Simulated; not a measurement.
Results of HSE06 (plane waves, PAW) for MgSe (P6₃mc, No. 186, 4 atoms in the cell; start mp-1018040; another space group than a measured phase of this formula).

Run with plane-wave cutoff 460 eV, 9×9×4 k mesh (along the axes of the cell as run), Fermi–Dirac smearing 0.01 eV, scalar-relativistic PAW data made under PBE.

Cell (relaxed with PBEsol):

MgSe is modelled in the hexagonal space group P6₃mc (No. 186), the wurtzite structure, Pearson symbol hP4. Cell: a = b = 4.219 Å, c = 6.785 Å, α = β = 90.00°, γ = 120.00°. Mg on 2b sees 4 Se at 2.569–2.576 Å (tetrahedral). Se on 2b is coordinated by 4 Mg at 2.569–2.576 Å (tetrahedral). (Neighbours: up to the widest gap in distance over summed covalent radii, below 1.35, at either atom; cation-cation and far metal-metal contacts left out.)

What does this level give for the band gap?


- band gap = 3.65 eV (on the SCF k mesh)

Note: cell and atoms aren't relaxed at this level (pressure 0.4 GPa).

Spin–orbit coupling is not included.

The computed numbers hold no vibrational or temperature effects.

It cost roughly 3 core-minutes of CPU time.

A start named mp-… is a Materials Project structure, which need not be a measured phase.
